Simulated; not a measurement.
Take Ge in the diamond structure (space group Fd-3m, No. 227) as the base.

```
CELL_PARAMETERS angstrom
      0.00000     2.83808     2.83808
      2.83808     0.00000     2.83808
      2.83808     2.83808     0.00000
ATOMIC_POSITIONS crystal
  Ge 0.00000 0.00000 0.00000
  Ge 0.25000 0.25000 0.25000
```

Cartesian axes are those of the cell as printed.

Method: PBEsol, PAW, cutoff 420 eV, no SOC.

Now apply this change: tensor shear ε_xy = +0.29 % (engineering shear γ = 0.0058), atoms relaxed at fixed cell.

**Question.** Estimate the effect on the energy relative to the base.

**Answer.** The energy hardly moves.

**Question.** Estimate the effect on the valley order.

**Answer.** The valley order (the lowest conduction-band minima on the path, energy above the VBM, named in the base's zone) is Γ 0.02 eV; L along [1-11] 0.06 eV; L along [111] 0.12 eV; a point along [100], about 0.9 Å⁻¹ from Γ 0.49 eV. The Γ entry is not the usual s-like valley: PBEsol closes the gap of Ge and puts that s-like level below the VBM, in the base too. The level at 0.02 eV is one of the p-like valence-top states, split off by the shear. Real Ge has a gap, with its lowest conduction valley at L.

The cells carry an imposed strain or load. Stability against distortions was not tested.
